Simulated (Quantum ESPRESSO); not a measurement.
Input and output of a self-consistent single point for GaN (Imm2, 2 atoms in the cell) (Quantum ESPRESSO).

Method of the run: PBE, SSSP 1.1.2 efficiency (PBE) pseudopotentials (plane waves; Quantum ESPRESSO).

The change in words: 1 x 1 x 1 supercell, one Ga atom moved by 0.02 angstrom along z. Reference geometry:
```yaml
crystal:
  lattice:
    - [0.00000, 2.24870, 2.24870]
    - [2.24870, 0.00000, 2.24870]
    - [2.24870, 2.24870, 0.00000]
  atoms:
    - { symbol: Ga, position: [0.00000, 0.00000, 0.00000] }
    - { symbol: N, position: [0.25000, 0.25000, 0.25000] }
```

Reference input (self-consistent single point, DFT, PBE, plane waves, SSSP 1.1.2 efficiency (PBE) pseudopotentials): ecutwfc = 70 Ry; ecutrho = 560 Ry; occupations = smearing; smearing = fermi-dirac; degauss = 0.00147 Ry; potentials = {Ga: Ga.pbe-dn-kjpaw_psl.1.0.0.UPF, N: N.pbe-n-radius_5.UPF}; K_POINTS = automatic 8 8 8 0 0 0; conv_thr = 1e-10 Ry; mixing_beta = 0.3. This run's input differs from it in these lines:

```diff
@@ -30,3 +30,3 @@
 ATOMIC_POSITIONS {crystal}
-Ga    0.0000000000    0.0000000000    0.0000000000
+Ga    0.0044470000    0.0044470000   -0.0044470000
 N     0.2500000000    0.2500000000    0.2500000000
```

Output (repeated stretches shortened):

```
     Self-consistent Calculation

     iteration #  1     ecut=    70.00 Ry     beta= 0.30

     total energy              =    -297.98612853 Ry
     estimated scf accuracy    <       0.55452353 Ry

     iteration #  2     ecut=    70.00 Ry     beta= 0.30

     total energy              =    -298.09454010 Ry
     estimated scf accuracy    <       0.02051610 Ry

     iteration #  3     ecut=    70.00 Ry     beta= 0.30
     c_bands:  2 eigenvalues not converged
     c_bands:  1 eigenvalues not converged
     c_bands:  1 eigenvalues not converged
     c_bands:  1 eigenvalues not converged
     c_bands:  1 eigenvalues not converged
     c_bands:  3 eigenvalues not converged

     total energy              =    -298.18121495 Ry
     estimated scf accuracy    <       0.03254133 Ry

   [... 15 blocks of this kind left out ...]

     iteration # 19     ecut=    70.00 Ry     beta= 0.30

     total energy              =    -298.18307093 Ry
     estimated scf accuracy    <          7.0E-10 Ry

     iteration # 20     ecut=    70.00 Ry     beta= 0.30
     End of self-consistent calculation

     the Fermi energy is    10.6836 ev

!    total energy              =    -298.18307093 Ry
     estimated scf accuracy    <          1.3E-12 Ry
     smearing contrib. (-TS)   =       0.00000000 Ry
     internal energy E=F+TS    =    -298.18307093 Ry

     convergence has been achieved in  20 iterations

     Forces acting on atoms (cartesian axes, Ry/au):

     atom    1 type  1   force =     0.00000000    0.00000000   -0.00994427
     atom    2 type  2   force =     0.00000000    0.00000000    0.00994427

     Total force =     0.014063     Total SCF correction =     0.000000

          total   stress  (Ry/bohr**3)                   (kbar)     P=       58.27
   0.00039742   0.00008714   0.00000000           58.46       12.82        0.00
   0.00008714   0.00039742   0.00000000           12.82       58.46        0.00
   0.00000000  -0.00000000   0.00039351            0.00       -0.00       57.89

   JOB DONE.
```

The run converged in 20 iterations. Against the reference run the free energy goes up by 1.3 meV/atom, the pressure hardly changes (5.79 to 5.83 GPa), the largest force goes from 0.000 to 0.256 eV/Å and the gap on the mesh goes from 1.789 to 1.751 eV. The full log also holds: “c_bands:  3 eigenvalues not converged”.

The starting cell has typed, rounded lattice constants, without a prior relaxation at this level. Its lattice was rescaled by up to half a per cent. For this run, on top of that: 1 x 1 x 1 supercell, one Ga atom moved by 0.02 angstrom along z. With a pressure of about 6 GPa the cell is away from its equilibrium volume at this level.

Cost on one core of a shared machine: roughly 2 min.
